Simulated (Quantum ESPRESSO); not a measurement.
## Input and output of a self-consistent single point for MgCd (P4/mmm, 2 atoms in the cell) (Quantum ESPRESSO)

Level of theory: LDA (PZ), GBRV 1.5 ultrasoft (LDA) pseudopotentials (plane waves; Quantum ESPRESSO 7.5).

The input file:

```fortran
&control
 calculation = 'scf',
 prefix = 'MgCd',
 outdir = './work',
 pseudo_dir = './',
 verbosity = 'high',
 tprnfor = .true.,
 tstress = .true.,
/
&system
 ibrav = 0,
 nat = 2,
 ntyp = 2,
 ecutwfc = 40,
 ecutrho = 200,
 occupations = 'smearing',
 smearing = 'fd',
 degauss = 0.0073499,
/
&electrons
 conv_thr = 1.0d-10,
/
ATOMIC_SPECIES
Mg    24.3050  mg_lda_v1.4.uspp.F.UPF
Cd   112.4140  cd_lda_v1.uspp.F.UPF
CELL_PARAMETERS bohr
   6.28188994     0.00000000     0.00000000
   0.00000000     6.28188994     0.00000000
   0.00000000     0.00000000     7.26986522
ATOMIC_POSITIONS crystal
Mg    0.50000000    0.50000000    0.50000000
Cd    0.00000000    0.00000000    0.00000000
K_POINTS automatic
7 7 7  0 0 0
```

Output, abridged:

```
     Message from routine setup:
     using ibrav=0 with symmetry is DISCOURAGED, use correct ibrav instead
     G-vector sticks info
     --------------------
     sticks:   dense  smooth     PW     G-vecs:    dense   smooth      PW
     Sum         621     497    149                13741     9797    1661

     bravais-lattice index     =            0
     lattice parameter (alat)  =       6.2819  a.u.
     unit-cell volume          =     286.8844 (a.u.)^3
     number of atoms/cell      =            2
     number of atomic types    =            2
     number of electrons       =        22.00
     number of Kohn-Sham states=           15
     kinetic-energy cutoff     =      40.0000  Ry
     charge density cutoff     =     200.0000  Ry
     scf convergence threshold =      1.0E-10
     mixing beta               =       0.7000
     number of iterations used =            8  plain     mixing
     Exchange-correlation= SLA  PZ   NOGX NOGC
                           (   1   1   0   0   0   0   0)

     crystal axes: (cart. coord. in units of alat)
               a(1) = (   1.000000   0.000000   0.000000 )
               a(2) = (   0.000000   1.000000   0.000000 )
               a(3) = (   0.000000   0.000000   1.157274 )

     reciprocal axes: (cart. coord. in units 2 pi/alat)
               b(1) = (  1.000000  0.000000  0.000000 )
               b(2) = (  0.000000  1.000000  0.000000 )
               b(3) = (  0.000000  0.000000  0.864100 )

     ./mg_lda_v1.4.uspp.F.UPF
     Pseudo is Ultrasoft, Zval = 10.0
     Using radial grid of  821 points,  7 beta functions with:
     Q(r) pseudized with  8 coefficients,  rinner =    1.200   1.200   1.200
                                                       1.200   1.200

     ./cd_lda_v1.uspp.F.UPF
     Pseudo is Ultrasoft + core correction, Zval = 12.0
     Using radial grid of  889 points,  6 beta functions with:
     Q(r) pseudized with  6 coefficients,  rinner =    1.000   1.000   1.000
                                                       1.000   1.000

     atomic species   valence    mass     pseudopotential
     Mg               10.00    24.30500     Mg( 1.00)
     Cd               12.00   112.41400     Cd( 1.00)

     16 Sym. Ops., with inversion, found

   Cartesian axes

     site n.     atom                  positions (alat units)
         1        Mg     tau(   1) = (   0.5000000   0.5000000   0.5786368  )
         2        Cd     tau(   2) = (   0.0000000   0.0000000   0.0000000  )

   Crystallographic axes

     site n.     atom                  positions (cryst. coord.)
         1        Mg     tau(   1) = (  0.5000000  0.5000000  0.5000000  )
         2        Cd     tau(   2) = (  0.0000000  0.0000000  0.0000000  )

     number of k points=    40  Fermi-Dirac smearing, width (Ry)=  0.0073
                       cart. coord. in units 2pi/alat
        k(    1) = (   0.0000000   0.0000000   0.0000000), wk =   0.0058309
        k(    2) = (   0.0000000   0.0000000   0.1234428), wk =   0.0116618
        k(    3) = (   0.0000000   0.0000000   0.2468857), wk =   0.0116618
   [... 37 lines left out ...]

     Dense  grid:    13741 G-vectors     FFT dimensions: (  30,  30,  36)

     Smooth grid:     9797 G-vectors     FFT dimensions: (  25,  25,  30)

     Initial potential from superposition of free atoms

     starting charge      21.1998, renormalised to      22.0000

     negative rho (up, down):  1.885E-02 0.000E+00

     Self-consistent Calculation

     iteration #  1     ecut=    40.00 Ry     beta= 0.70
     Davidson diagonalization with overlap

---- Real-time Memory Report at c_bands before calling an iterative solver
            93 MiB given to the printing process from OS
            30 MiB allocation reported by mallinfo(arena+hblkhd)
------------------
     ethr =  1.00E-02,  avg # of iterations =  4.8

     negative rho (up, down):  1.774E-02 0.000E+00

     total energy              =    -239.48959296 Ry
     estimated scf accuracy    <       0.35567165 Ry

     iteration #  2     ecut=    40.00 Ry     beta= 0.70
     Davidson diagonalization with overlap

---- Real-time Memory Report at c_bands before calling an iterative solver
           110 MiB given to the printing process from OS
            36 MiB allocation reported by mallinfo(arena+hblkhd)
------------------
     ethr =  1.62E-03,  avg # of iterations =  2.1

     negative rho (up, down):  1.853E-02 0.000E+00

     total energy              =    -239.58413462 Ry
     estimated scf accuracy    <       0.04978459 Ry

     iteration #  3     ecut=    40.00 Ry     beta= 0.70
     Davidson diagonalization with overlap

---- Real-time Memory Report at c_bands before calling an iterative solver
           111 MiB given to the printing process from OS
            36 MiB allocation reported by mallinfo(arena+hblkhd)
------------------
     ethr =  2.26E-04,  avg # of iterations =  2.4

     negative rho (up, down):  1.845E-02 0.000E+00

     total energy              =    -239.59644984 Ry
     estimated scf accuracy    <       0.00401489 Ry

   [... 3 blocks of this kind left out ...]

     iteration #  7     ecut=    40.00 Ry     beta= 0.70
     Davidson diagonalization with overlap

---- Real-time Memory Report at c_bands before calling an iterative solver
           112 MiB given to the printing process from OS
            37 MiB allocation reported by mallinfo(arena+hblkhd)
------------------
     ethr =  1.91E-10,  avg # of iterations =  3.4

     negative rho (up, down):  1.852E-02 0.000E+00

     total energy              =    -239.59727195 Ry
     estimated scf accuracy    <          9.3E-10 Ry

     iteration #  8     ecut=    40.00 Ry     beta= 0.70
     Davidson diagonalization with overlap

---- Real-time Memory Report at c_bands before calling an iterative solver
           112 MiB given to the printing process from OS
            37 MiB allocation reported by mallinfo(arena+hblkhd)
------------------
     ethr =  4.25E-12,  avg # of iterations =  5.1

     negative rho (up, down):  1.852E-02 0.000E+00

     End of self-consistent calculation

          k = 0.0000 0.0000 0.0000 (  1215 PWs)   bands (ev):

   -66.9461 -34.3796 -34.3725 -34.3725  -0.4955  -0.3956   0.0345   0.0345
     0.1623   0.4725  10.2682  12.8070  13.6791  13.6791  15.4936

     occupation numbers
     1.0000   1.0000   1.0000   1.0000   1.0000   1.0000   1.0000   1.0000
     1.0000   1.0000   0.0000   0.0000   0.0000   0.0000   0.0000

          k = 0.0000 0.0000 0.1234 (  1215 PWs)   bands (ev):

   -66.9461 -34.3799 -34.3725 -34.3725  -0.4902  -0.3673   0.0202   0.0202
     0.1636   0.6974   8.4968  13.9171  13.9171  14.8761  15.5451

     occupation numbers
     1.0000   1.0000   1.0000   1.0000   1.0000   1.0000   1.0000   1.0000
     1.0000   1.0000   0.9046   0.0000   0.0000   0.0000   0.0000

   [... 38 blocks of this kind left out ...]

     the Fermi energy is     8.7218 ev

!    total energy              =    -239.59727195 Ry
     estimated scf accuracy    <          5.1E-11 Ry
     smearing contrib. (-TS)   =      -0.00215226 Ry
     internal energy E=F+TS    =    -239.59511970 Ry

     The total energy is F=E-TS. E is the sum of the following terms:
     one-electron contribution =    -119.65732180 Ry
     hartree contribution      =      69.54687631 Ry
     xc contribution           =     -55.36598862 Ry
     ewald contribution        =    -134.11868559 Ry

     convergence has been achieved in   8 iterations

     negative rho (up, down):  1.852E-02 0.000E+00

     Forces acting on atoms (cartesian axes, Ry/au):

     atom    1 type  1   force =     0.00000000    0.00000000    0.00000000
     atom    2 type  2   force =     0.00000000    0.00000000    0.00000000

     Total force =     0.000000     Total SCF correction =     0.000000

     negative rho (up, down):  1.852E-02 0.000E+00
          total   stress  (Ry/bohr**3)                   (kbar)     P=      -36.16
  -0.00020315   0.00000000   0.00000000          -29.89        0.00        0.00
   0.00000000  -0.00020315   0.00000000            0.00      -29.89        0.00
   0.00000000   0.00000000  -0.00033121            0.00        0.00      -48.72

   JOB DONE.
```

The run converged in 8 iterations.

The starting cell comes from a database of computed structures (which also holds hypothetical and non-ambient phases and stackings), without a prior relaxation at this level. Its lattice was rescaled by up to half a per cent. With a pressure of about -4 GPa the cell is away from its equilibrium volume at this level.
